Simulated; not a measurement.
NiAs-type NiAs, treated with PBE-D4 (plane waves, PAW).

Input:

Input:
```yaml
crystal:
  lattice:
    - [1.777353443, -3.0784664663, 0.0]
    - [1.777353443, 3.0784664663, 0.0]
    - [0.0, 0.0, 4.92310248]
  atoms:
    - { symbol: Ni, position: [0.0, 0.0, 0.5] }
    - { symbol: Ni, position: [0.0, 0.0, 0.0] }
    - { symbol: As, position: [0.3333333333, 0.6666666667, 0.25] }
    - { symbol: As, position: [0.6666666667, 0.3333333333, 0.75] }
basis:
  ecutwfc: 520
  ecutrho_ratio: 4
  xc_grid: 2
kpoints:
  mp_grid: { grid: [18, 18, 12] }
hamiltonian:
  xc: pbe
  dispersion: d4
  pseudopotentials: { kind: paw }
scf:
  occupations: { method: fermi_dirac, width: 0.05 }
output:
  forces: true
  stress: true
  eigenvalues: true
relax:
  f_tol: 0.004
  escape_saddle: false
  max_steps: 80
  cell: { stress_tol: 0.02, fix: [volume] }
```

Excerpt of the program's output:

```
Relaxation: its limit of steps is 80 (relax.max_steps)
Crystal: 4 atoms, lattice volume = 53.874 Å³
Basis set: ecut = 520 eV, 1483 PW (Γ), exchange–correlation on 54×54×80 points (8 copies of the dense FFT grid, shifted against one another)
Bands: 40, of which v1, the nominal top of the filled ones, is band 33 counted from 1 (32 counted from 0)
Symmetry: 24 space group operations
Space group: P63/mmc (ITA 194), of the structure as read, at distance tolerance 3.8e-5 Å
k-points: 259 of 3888
Functional: x = pbe(κ = 0.804, μ = 0.2195149727645171), c = pbe(β = 0.06672455060314922)
SCF iter   1: F=—  HF=-21394.806685 eV  |F-HF|=—  |Δ(HF+E_count)|=         —  Δρ=7.21e-3  dr2=2.05e-2
SCF iter   2: F=—  HF=-21394.804740 eV  |F-HF|=—  |Δ(HF+E_count)|=   1.95e-3  Δρ=2.88e-3  dr2=4.21e-3
  ...
SCF 1 converged in 7 iterations: F = -21394.804232 eV  dr2 = 2.68e-8
Crystal: 4 atoms, lattice volume = 53.874 Å³
Initial density: handed on by an earlier stage of this run
SCF 2 converged in 6 iterations: F = -21394.804247 eV  dr2 = 7.90e-12
Crystal: 4 atoms, lattice volume = 53.874 Å³
SCF 3 converged in 6 iterations: F = -21394.804251 eV  dr2 = 7.13e-12
Crystal: 4 atoms, lattice volume = 53.874 Å³
SCF iter   8: F=-21394.804251 eV  HF=-21394.804251 eV  |F-HF|=0.00e0  |Δ(HF+E_count)|=    0.00e0  Δρ=4.66e-9  dr2=3.92e-15
SCF iter   9: F=-21394.804251 eV  HF=-21394.804251 eV  |F-HF|=3.64e-12  |Δ(HF+E_count)|=    0.00e0  Δρ=2.31e-9  dr2=1.06e-15
SCF 4 converged in 9 iterations: F = -21394.804251 eV  dr2 = 1.06e-15
SCF converged after 9 iterations
Free energy (F): -21394.804251 eV
Internal energy: -21394.787949 eV  (E = F + TS)
E sigma→0 (E₀):  -21394.796100 eV
Fermi energy:    16.701824 eV
--- Forces (eV/Å), atoms counted from 1 ---
  atom   1  Ni     0.00000000    -0.00000000    -0.00000000
  atom   2  Ni     0.00000000     0.00000000     0.00000000
  atom   3  As     0.00000000    -0.00000000    -0.00000000
  atom   4  As     0.00000000     0.00000000     0.00000000
--- Stress (GPa, compression-positive) ---
        6.564657      -0.000000       0.000000
       -0.000000       6.564657      -0.000000
        0.000000      -0.000000       6.564091
  P = ⅓ Tr σ = 6.5645 GPa (65.645 kbar)
```

The cell is one volume of an energy–volume scan, off the minimum.
